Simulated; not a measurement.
# Input and output of a self-consistent single point for the (001) slab of NbO3 (cut from a parent of space group no. 99; 8 atoms in the cell)

Level of theory: PBE (plane waves, PAW).

This input was run:

Input:
```yaml
# NbO3
crystal:
  lattice:
    - [3.927189, 0.000000, 0.000000]
    - [0.000000, 3.927189, 0.000000]
    - [0.000000, 0.000000, 18.025800]
  atoms:
    - { symbol: Nb, position_ang: [0.000000, 0.000000, 7.936201] }
    - { symbol: Nb, position_ang: [0.000000, 0.000000, 11.937604] }
    - { symbol: O, position_ang: [1.963594, 0.000000, 8.024401] }
    - { symbol: O, position_ang: [0.000000, 1.963594, 8.024401] }
    - { symbol: O, position_ang: [0.000000, 0.000000, 5.999996] }
    - { symbol: O, position_ang: [1.963594, 0.000000, 12.025804] }
    - { symbol: O, position_ang: [0.000000, 1.963594, 12.025804] }
    - { symbol: O, position_ang: [0.000000, 0.000000, 10.001399] }
kpoints:
  mp_grid:
    grid: [11, 11, 1]
hamiltonian:
  xc: pbe
  pseudopotentials:
    kind: paw
efield:
  axis: 3
  dipole_correction: true
scf:
  occupations:
    method: methfessel_paxton
    width: 0.272 eV
output:
  forces: true
  eigenvalues: true
```

The program printed (abridged):

```
WARN basis.ecutwfc = 420 eV, the default
WARN dft: RAYON_NUM_THREADS=1 ignored (pool sized by the plan → 1); use --threads N
Pseudopotentials: kind: paw
Pseudopotential: Nb, paw, valence charge 13
Pseudopotential: O, paw, valence charge 6
Crystal: 8 atoms, lattice volume = 278.009 Å³
Basis set: ecut = 420 eV, 5493 PW (Γ), exchange–correlation on 54×54×250 points (8 copies of the dense FFT grid, shifted against one another)
Bands: 39, of which v1, the nominal top of the filled ones, is band 31 counted from 1 (30 counted from 0)
Symmetry: 8 space group operations
Space group: P4mm (ITA 99), of the structure as read, at distance tolerance 6.5e-5 Å
k-points: 21 of 121
Initial density: superposition of atomic densities (neutral atoms: chi_scale 0, normalization atom), corrected by the library's trained network
Initial wavefunctions: pseudopotential atomic-orbital guess
Eigensolver: davidson
Functional: x = pbe(κ = 0.804, μ = 0.2195149727645171), c = pbe(β = 0.06672455060314922)
SCF iter   1: F=—  HF=-12509.038466 eV  |F-HF|=—  |Δ(HF+E_count)|=         —  Δρ=2.22e-2  dr2=4.59e0  ethr=1.77e-3  p=0.431 e·Å  D=2.80e-1 V/Å  ΔV_dip=-5.05 eV  dr2_dipole=1.71e0  V_vac-E_F(+/−)=4.20/9.26 eV  ⟨swp⟩=6.7  Hψ=3785  notcnv=0
all-band conjugate gradients solve this SCF's bands
efield: sawtooth ramp at fractional position 0.9500 (placed from the atoms, in the widest stretch of the axis that holds none …
preconditioner: auto → LDOS
SCF iter   2: F=—  HF=-12520.496406 eV  |F-HF|=—  |Δ(HF+E_count)|=    1.15e1  S|Δr|=    0.00e0  Δρ=1.16e-1  dr2=1.87e2  ethr=1.77e-3  p=-0.111 e·Å  D=-7.20e-2 V/Å  ΔV_dip=1.30 eV  dr2_dipole=7.29e1  V_vac-E_F(+/−)=6.43/5.13 eV  ⟨swp⟩=3.0  Hψ=1607  [...]
SCF iter   3: F=—  HF=-12508.902561 eV  |F-HF|=—  |Δ(HF+E_count)|=    1.16e1  S|Δr|=    0.00e0  Δρ=1.13e-2  dr2=1.39e0  ethr=1.77e-3  p=0.403 e·Å  D=2.62e-1 V/Å  ΔV_dip=-4.73 eV  dr2_dipole=5.91e-1  V_vac-E_F(+/−)=4.49/9.22 eV  ⟨swp⟩=2.6  Hψ=1634  [...]
SCF iter   4: F=—  HF=-12508.850005 eV  |F-HF|=—  |Δ(HF+E_count)|=   5.26e-2  S|Δr|=    0.00e0  Δρ=3.88e-3  dr2=6.43e-2  ethr=1.77e-3  p=0.372 e·Å  D=2.42e-1 V/Å  ΔV_dip=-4.36 eV  dr2_dipole=2.24e-2  V_vac-E_F(+/−)=4.84/9.21 eV  ⟨swp⟩=1.0  Hψ=990  [...]
SCF iter   5: F=—  HF=-12508.848274 eV  |F-HF|=—  |Δ(HF+E_count)|=   1.73e-3  S|Δr|=    0.00e0  Δρ=2.40e-3  dr2=2.12e-2  ethr=1.04e-4  p=0.380 e·Å  D=2.47e-1 V/Å  ΔV_dip=-4.46 eV  dr2_dipole=3.35e-3  V_vac-E_F(+/−)=4.80/9.25 eV  ⟨swp⟩=1.2  Hψ=939  [...]
SCF iter   6: F=—  HF=-12508.848512 eV  |F-HF|=—  |Δ(HF+E_count)|=   2.37e-4  S|Δr|=    0.00e0  Δρ=1.25e-3  dr2=8.14e-3  ethr=3.42e-5  p=0.381 e·Å  D=2.48e-1 V/Å  ΔV_dip=-4.47 eV  dr2_dipole=1.47e-3  V_vac-E_F(+/−)=4.83/9.30 eV  ⟨swp⟩=1.1  Hψ=787  [...]
SCF iter   7: F=—  HF=-12508.848619 eV  |F-HF|=—  |Δ(HF+E_count)|=   1.07e-4  S|Δr|=    0.00e0  Δρ=8.44e-4  dr2=3.50e-3  ethr=1.31e-5  p=0.382 e·Å  D=2.48e-1 V/Å  ΔV_dip=-4.48 eV  dr2_dipole=6.29e-4  V_vac-E_F(+/−)=4.86/9.33 eV  ⟨swp⟩=1.6  Hψ=817  [...]
SCF iter   8: F=—  HF=-12508.848550 eV  |F-HF|=—  |Δ(HF+E_count)|=   6.90e-5  S|Δr|=    0.00e0  Δρ=3.42e-4  dr2=7.22e-4  ethr=5.65e-6  p=0.383 e·Å  D=2.49e-1 V/Å  ΔV_dip=-4.49 eV  dr2_dipole=1.53e-4  V_vac-E_F(+/−)=4.86/9.35 eV  ⟨swp⟩=1.3  Hψ=795  [...]
SCF iter   9: F=—  HF=-12508.848591 eV  |F-HF|=—  |Δ(HF+E_count)|=   4.16e-5  S|Δr|=    0.00e0  Δρ=1.75e-4  dr2=2.54e-4  ethr=1.17e-6  p=0.383 e·Å  D=2.49e-1 V/Å  ΔV_dip=-4.49 eV  dr2_dipole=1.13e-4  V_vac-E_F(+/−)=4.86/9.36 eV  ⟨swp⟩=1.9  Hψ=836  [...]
SCF iter  10: F=—  HF=-12508.848602 eV  |F-HF|=—  |Δ(HF+E_count)|=   1.09e-5  S|Δr|=    0.00e0  Δρ=5.35e-5  dr2=1.16e-5  ethr=4.10e-7  p=0.383 e·Å  D=2.50e-1 V/Å  ΔV_dip=-4.50 eV  dr2_dipole=1.21e-6  V_vac-E_F(+/−)=4.86/9.36 eV  ⟨swp⟩=1.3  Hψ=791  [...]
SCF iter  11: F=—  HF=-12508.847640 eV  |F-HF|=—  |Δ(HF+E_count)|=   9.63e-4  S|Δr|=    0.00e0  Δρ=2.40e-5  dr2=2.20e-6  ethr=1.87e-8  p=0.384 e·Å  D=2.50e-1 V/Å  ΔV_dip=-4.50 eV  dr2_dipole=3.78e-7  V_vac-E_F(+/−)=4.86/9.36 eV  ⟨swp⟩=2.4  Hψ=1422  [...]
SCF iter  12: F=—  HF=-12508.847640 eV  |F-HF|=—  |Δ(HF+E_count)|=   9.64e-7  S|Δr|=    0.00e0  Δρ=7.31e-6  dr2=2.44e-7  ethr=3.55e-9  p=0.384 e·Å  D=2.50e-1 V/Å  ΔV_dip=-4.50 eV  dr2_dipole=4.91e-8  V_vac-E_F(+/−)=4.86/9.36 eV  ⟨swp⟩=1.8  Hψ=942  [...]
SCF iter  13: F=-12508.847641 eV  HF=-12508.847641 eV  |F-HF|=5.07e-8  |Δ(HF+E_count)|=   1.69e-7  S|Δr|=    0.00e0  Δρ=3.05e-6  dr2=2.92e-8  ethr=1.61e-10  p=0.384 e·Å  D=2.50e-1 V/Å  ΔV_dip=-4.50 eV  dr2_dipole=3.20e-11  V_vac-E_F(+/−)=4.86/9.36 [...]
WARN: efield: at this solve's end the planar-averaged density reaches 1.12e-5 e/Å³ inside the ramp window [0.8945, 0.1055] (bound 1e-5 e/Å³), and -2.19e-6 e/Å³ …
SCF 1 converged in 13 iterations: F = -12508.847641 eV  dr2 = 2.92e-8
SCF converged after 13 iterations
Stability not checked (fill_not_monotonic)
Free energy (F): -12508.847641 eV
Harris-Foulkes:  -12508.847641 eV  (|F-HF|=5.07e-8)
Internal energy: -12508.815252 eV  (E = F + TS)
E sigma→0 (E₀):  -12508.839543 eV
Entropy (-TS):   -0.032389 eV (-4.049 meV/atom)
Fermi energy:    -2.320922 eV
Dipole field:    D = 0.249708 V/Å  (p = 0.383644 e·Å, saw-weighted, corrected)
Work function:   Φ+ = withheld (plateau slope 2.7e-2 eV/Å)   Φ− = withheld (plateau slope 2.5e-2 eV/Å)
Levels:          The Fermi level and band energies are counted from a zero that moves with the ramp; work functions are not
Vacuum region:   at the solve's end the planar-averaged density reaches 1.12e-5 e/Å³ inside the ramp window [0.8945, 0.1055] (bound 1e-5 e/Å³), and -2.19e-6 …
--- Per-component energies (eV) ---
  E_band       = -997.648433
  E_kinetic    = 1818.575629
  E_local      = -28155.374018  (includes V_loc(G=0)·N_el)
  E_nonlocal   = 517.500173
  E_hartree    = 13115.644475
  E_xc         = -785.966147
  E_vxc        = -979.599034  (∫ρ·V_xc dr)
  E_paw        = -7088.493848  (= ΣΔE_a)
  E_vpaw       = -421.122344  (= ΣTr[D̂ρ^β])
  E_aug_tail   = 0.014185  (compensation charges beyond the density's cutoff)
  E_efield     = 0.047899  (sawtooth field / dipole correction)
  E_vefield    = -8.936249  (∫n·V_field dr)
  E_ewald      = 8069.236399
  E_smearing   = -0.032389  (= −TS)
  E_closure    = -0.000000  (closes the sum)
  Σ components = -12508.847641   (vs F -12508.847641, Δ=0.00e0)
--- Forces (eV/Å), atoms counted from 1 ---
  atom   1  Nb    -0.00000000     0.00000000    -1.97612124
  atom   2  Nb    -0.00000000     0.00000000    -5.39239176
  atom   3  O     -0.00000000     0.00000000    -0.11618557
  atom   4  O     -0.00000000     0.00000000    -0.11618557
  atom   5  O      0.00000000     0.00000000     1.92801536
  atom   6  O      0.00000000     0.00000000     1.46335072
  atom   7  O     -0.00000000     0.00000000     1.46335072
  atom   8  O     -0.00000000     0.00000000     2.74618950
  max |Σ_I F_I| component: 2.21e-5 eV/Å
--- Band table (eV; the first three rows and the last of 21) ---
  k-point 0: bands = ["-57.2670", "-56.4654", "-33.4803", "-33.3098", "-33.3098", "-32.6117", "-32.6117", "-32.6018", "-19.4565", "-19.2918", "-19.1779", "-19.0170", "-18.5388", "-17.4751", "-6.1637", "-4.4988", "-4.4109", "-4.4109", "-4.2487", [...]
  k-point 1: bands = ["-57.2668", "-56.4652", "-33.4798", "-33.3230", "-33.3094", "-32.6260", "-32.6112", "-32.6012", "-19.4132", "-19.2493", "-19.1305", "-18.9693", "-18.5362", "-17.4735", "-6.1674", "-4.7945", "-4.5709", "-4.4130", "-4.3602", [...]
  k-point 2: bands = ["-57.2663", "-56.4646", "-33.4785", "-33.3579", "-33.3082", "-32.6639", "-32.6100", "-32.5998", "-19.3499", "-19.1883", "-18.9419", "-18.7831", "-18.5262", "-17.4691", "-6.1936", "-5.3065", "-5.2387", "-4.8185", "-4.4322", [...]
  k-point 20: bands = ["-57.2620", "-56.4600", "-33.4686", "-33.4617", "-33.4617", "-32.7764", "-32.7763", "-32.5892", "-18.5286", "-18.0437", "-18.0377", "-17.8753", "-17.8701", "-17.4366", "-7.8669", "-7.5325", "-7.2550", "-6.8831", "-6.5900", [...]
```

The run converged in 13 iterations.

The starting cell comes from a database of computed structures (which also holds hypothetical and non-ambient phases and stackings), without a prior relaxation at this level. The slab is cut from that crystal, and its faces are unrelaxed. Its lattice was rescaled in the plane by a random factor within 2.5 % of one. Spin polarisation is off. Forces in this geometry exceed 1 eV/Å.
